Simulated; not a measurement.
The parent structure is MgS in the rock salt structure (space group Fm-3m, No. 225; a = 5.2030 Å). Axes: x, y, z lie along the cube axes.

Structures relaxed with r2SCAN, PAW, 500 eV (without spin-orbit coupling).

Base:

Simulated powder pattern, Cu Kα1, λ = 1.54056 Å (kinematic, ideal powder, no thermal factors, no anomalous dispersion; the 8 strongest lines at most, above 2 %, up to 2θ = 90°):

```tsv
2θ (°)	I/Imax (%)	hkl
29.72	3.7	(111)
34.45	100	(200)
49.51	66	(220)
61.71	22	(222)
72.62	9.8	(400)
82.92	27	(420)
```

After one change:

Simulated powder pattern, Cu Kα1, λ = 1.54056 Å (kinematic, ideal powder, no thermal factors, no anomalous dispersion; the 8 strongest lines at most, above 2 %, up to 2θ = 90°):

| 2θ (°) | I/Imax (%) |
|---|---|
| 34.34 | 51 |
| 34.62 | 100 |
| 49.56 | 66 |
| 49.77 | 33 |
| 61.87 | 33 |
| 82.78 | 14 |
| 83.26 | 14 |
| 83.43 | 14 |

**Question.** Which of these changes matches the shifts?
(A) biaxial strain −2.00 %, plane normal [001], relaxed out of plane
(B) biaxial strain −3.00 %, plane normal [001], relaxed out of plane
(C) biaxial strain −0.50 %, plane normal [001], relaxed out of plane
(D) biaxial strain −2.50 %, plane normal [001], relaxed out of plane

**Answer.** C, biaxial strain −0.50 %, plane normal [001], relaxed out of plane. Its volume per atom is 17.48 Å³ against 17.61 Å³, and its space group is I4/mmm (No. 139).

Whether these cells are dynamically stable was not tested.
